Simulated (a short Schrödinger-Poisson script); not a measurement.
## Symmetric double-gate stack, ZrO2 on p-type Si(100)

Stack: symmetric double-gate stack, ZrO2 on p-type Si(100), at 77 K.

```tsv
layer	material	thickness (nm)	Na (cm⁻³)
1	ZrO2	3	-
2	Si	4	2e17
3	ZrO2	3	-
```

The device is made up for the run: typed textbook-type constants, with dimensions and the other settings drawn at random. ZrO2: permittivity 25, conduction-band edge (eV) 1.45, gap (eV) 5.7, electron mass (mₑ) 0.3. Si: permittivity 11.7, conduction-band edge (eV) 0, gap (eV) 1.124, Nv at 300 K (cm⁻³) 3.1e19.

Channel valleys (confinement mass, in-plane density-of-states mass, number): Δ2 0.916, 0.19, 2; Δ4 0.19, 0.417, 4. At the gates, both at one voltage, the conduction-band edge of layer 1 lies 1.8 eV − eVg above the Fermi level of the channel. Gaps are held at their typed values at every temperature. Mesh 0.03 nm at interfaces.

From a short Schrödinger-Poisson script (our own, NumPy): 1D Poisson equation in equilibrium, electrons quantum, Hartree (BenDaniel-Duke, 12 states a valley, the channel's in-plane mass for all, wave functions ending at the dielectric), parabolic valleys, classical holes, full ionisation, no traps, pinning or gate leakage.

| Vg (V) | electrons (cm⁻²) | C (μF/cm²) | Δ2 E0 (meV) | Δ2 E1 (meV) | Δ4 E0 (meV) | Δ4 E1 (meV) |
|---|---|---|---|---|---|---|
| 0.3 | 9.52e6 | < 0.003 | 77.1 | 153.9 | 175.1 | 546.0 |
| 0.35 | 1.68e10 | 0.411 | 27.4 | 104.2 | 125.4 | 496.3 |
| 0.4 | 1.00e12 | 5.34 | -3.1 | 71.9 | 95.0 | 463.9 |
| 0.45 | 2.82e12 | 6.08 | -17.3 | 54.2 | 80.9 | 446.4 |
| 0.5 | 4.74e12 | 6.23 | -29.8 | 38.3 | 68.6 | 430.6 |
| 0.55 | 6.70e12 | 6.37 | -42.0 | 22.8 | 56.7 | 415.3 |
| 0.6 | 8.75e12 | 6.83 | -53.4 | 8.3 | 45.7 | 401.1 |
| 0.65 | 1.10e13 | 7.48 | -62.4 | -3.6 | 37.1 | 389.7 |
| 0.7 | 1.34e13 | 7.79 | -69.7 | -13.5 | 30.4 | 380.3 |
| 0.75 | 1.58e13 | 7.93 | -76.2 | -22.5 | 24.5 | 371.7 |
| 0.8 | 1.83e13 | 8.04 | -82.5 | -31.2 | 18.9 | 363.6 |
| 0.85 | 2.09e13 | 8.16 | -88.4 | -39.5 | 13.8 | 355.9 |
| 0.9 | 2.34e13 | 8.29 | -93.8 | -47.3 | 9.3 | 348.9 |
| 0.95 | 2.60e13 | 8.41 | -98.7 | -54.6 | 5.4 | 342.4 |
| 1 | 2.87e13 | 8.52 | -103.2 | -61.5 | 2.1 | 336.4 |
| 1.05 | 3.13e13 | 8.61 | -107.4 | -68.0 | -0.8 | 330.8 |

Gate voltages with under 1e6 electrons/cm² are left out.

Subbands count from the Fermi level. The capacitance is that of both gates.
